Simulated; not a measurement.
Base system: CsPbBr$_{3}$ in the cubic perovskite structure (space group Pm-3m, No. 221; a = 6.0028 Å). Axes: x, y, z lie along the cube axes.

All numbers come from PBE (plane waves to 420 eV, PAW, no spin-orbit coupling).

Perturbation: the cell is scaled by 0.9908 in all directions, atoms relaxed at fixed cell.

Question: Predict the stress tensor and what it implies for the stiffness.

Answer: Stress of the strained cell less that of the base (GPa, compression positive):
```
   0.55    0.00    0.00
   0.00    0.55    0.00
   0.00    0.00    0.55
```

Then B = −ΔP/(ΔV/V₀) with ΔV/V₀ = -0.0273 gives secant stiffness values (nonlinear terms included at this strain): B ≈ 20 GPa.

No phonon test of stability was made. Many cubic perovskites are stable only at high temperature; tilts and polar distortions were not tested. This is not the structure that CsPbBr3 has at room temperature and ambient pressure.

The program is an electronic-structure code.
